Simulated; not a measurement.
Density of states of FeGe2 (I4/mcm) near the Fermi level, PBEsol, rigid bands.

```
E − E_F (eV) | states/eV/cell
    -1.95 | #################### 5.77
    -1.85 | ################### 5.54
    -1.75 | #################### 5.66
    -1.65 | ##################### 5.98
    -1.55 | ##################### 6.14
    -1.45 | #################### 5.63
    -1.35 | ################ 4.58
    -1.25 | ################## 5.22
    -1.15 | ########################## 7.51
    -1.05 | ############################## 8.57
    -0.95 | ################### 5.37
    -0.85 | ################ 4.53
    -0.75 | ############## 4.04
    -0.65 | ############# 3.82
    -0.55 | ############## 3.90
    -0.45 | ########### 3.20
    -0.35 | ######### 2.69
    -0.25 | ######### 2.51
    -0.15 | ######### 2.52
    -0.05 | ######### 2.62
     0.05 | ########## 2.88
     0.15 | ############ 3.34
     0.25 | ############### 4.33
     0.35 | ################## 5.07
     0.45 | #################### 5.64
     0.55 | ################## 5.10
     0.65 | ########### 3.22
     0.75 | ########## 2.89
     0.85 | ######### 2.64
     0.95 | ######### 2.63
     1.05 | ######### 2.62
     1.15 | ######### 2.45
     1.25 | ########## 2.81
     1.35 | ########## 2.76
     1.45 | ########## 2.94
     1.55 | ########### 3.10
     1.65 | ########### 3.08
     1.75 | ########### 3.05
     1.85 | ########## 2.99
```

**Question.** With 6 atoms a cell, what bare Sommerfeld coefficient γ = (π²/3) k_B² N(E_F) follows?

**Answer.** N(E_F) ≈ 2.7 states/eV a cell at 300 K, so γ ≈ 1.08 mJ/(mol of atoms·K²), before many-body enhancement (phonons, spin fluctuations, correlation).

**Question.** How far does the Fermi level move in a rigid band for 0.1 electron a cell added or removed?

**Answer.** 36 meV and -37 meV.

A metal at this level (no band gap); rigid bands, thermally averaged at 300 K, both spins. Ferromagnetic order is imposed, at its 0 K moment. Real FeGe2 orders antiferromagnetically at low temperature, so its density of states and γ can differ from these. Spin-orbit coupling is left out. Geometry: cell and atoms relaxed with PBEsol.

Computed structure with no diffraction record at hand here (it may be known, metastable or hypothetical): FeGe2 (I4/mcm).
